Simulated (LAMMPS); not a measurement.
Pressure dependence of Ni (fcc) at 2250 K, from the melt.

Method: classical MD, pair style meam, file library.meam (library.meam-Ni); code LAMMPS.

| P (GPa) | state | volume | coordination number | self-diffusion coefficient of Ni (not corrected for cell size) |
|---|---|---|---|---|
| 0 | liquid | 13.21 ± 0.01 Å³/atom | 10.0 (counted to 3.10 Å) | (3.00 ± 0.03) × 10^-5 cm²/s |
| 2 | liquid | 12.767 ± 0.010 Å³/atom | 10.9 (counted to 3.18 Å) | (2.40 ± 0.03) × 10^-5 cm²/s |
| 5 | liquid | 12.263 ± 0.004 Å³/atom | 13.0 (counted to 3.38 Å) | (1.84 ± 0.04) × 10^-5 cm²/s |

Caution (row 0): enthalpy drifts during the constant-pressure average: a transition or slow ageing; fluctuation values are void.

Caution: the potential MEAM library.meam-Ni is a first-neighbour MEAM set with a 4 Å cutoff, used here without a parameter file and away from the static properties it was fitted to.

Caution (rows 2; 5): a run this short can hold a crystal over, or a liquid under, the potential's own melting point, which these runs don't give.

Estimate the isothermal bulk modulus at zero pressure. A parabola P(ln V) through the three points gives −dP/d ln V = 51 GPa at zero pressure.

States go by the mean squared displacement: a species diffuses where it passes 1.5 Å², still rises and gives D over 1e-6 cm²/s; a crystal has left its structure where atoms lie 0.35 Å off their sites on average or a cubic box changes its shape by 3 %, or the axial ratios of another lie 8 % off the starting cell's, which the potential's own relaxation can also do.

Errors of D are the spread over four groups of atoms in one short run; a floor of about 5 %, a picked value, is safer.

Coordination numbers are counted to the first minimum of g(r), which is shallow and moves outwards here from 3.10 to 3.38 Å. Most of the rise from 10.0 to 13.0 comes from this longer counting radius, not from closer packing.

Errors shown are sampling errors alone.
